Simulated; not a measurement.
The structure below was relaxed with DFT with PBE, PAW potentials and a 420 eV plane-wave cutoff, no SOC.

Space group I4₁/amd, origin choice 1 (No. 141); a = 5.2998 Å, b = 5.2998 Å, c = 2.7970 Å, α = 90.00°, β = 90.00°, γ = 90.00°

| atom | site | symmetry | x | y | z |
|---|---|---|---|---|---|
| Ga | 4a | -4m2 | 0.0000 | 0.0000 | 0.0000 |

Q: Write out a cell with all atoms.

A: 
```cif
data_Ga4
_chemical_formula_sum 'Ga4'
_space_group_name_H-M_alt 'P 1'
_space_group_IT_number 1
_cell_length_a 5.29975
_cell_length_b 5.29975
_cell_length_c 2.79700
_cell_angle_alpha 90.000
_cell_angle_beta 90.000
_cell_angle_gamma 90.000
loop_
_space_group_symop_operation_xyz
  'x, y, z'
loop_
_atom_site_label
_atom_site_type_symbol
_atom_site_fract_x
_atom_site_fract_y
_atom_site_fract_z
_atom_site_occupancy
Ga1 Ga 0.00000 0.50000 0.25000 1
Ga2 Ga 0.00000 0.00000 0.00000 1
Ga3 Ga 0.50000 0.00000 0.75000 1
Ga4 Ga 0.50000 0.50000 0.50000 1
```
This is the conventional cell.

A substituted structure can be a hypothetical phase: it was relaxed in the symmetry of its start and not tested for stability.
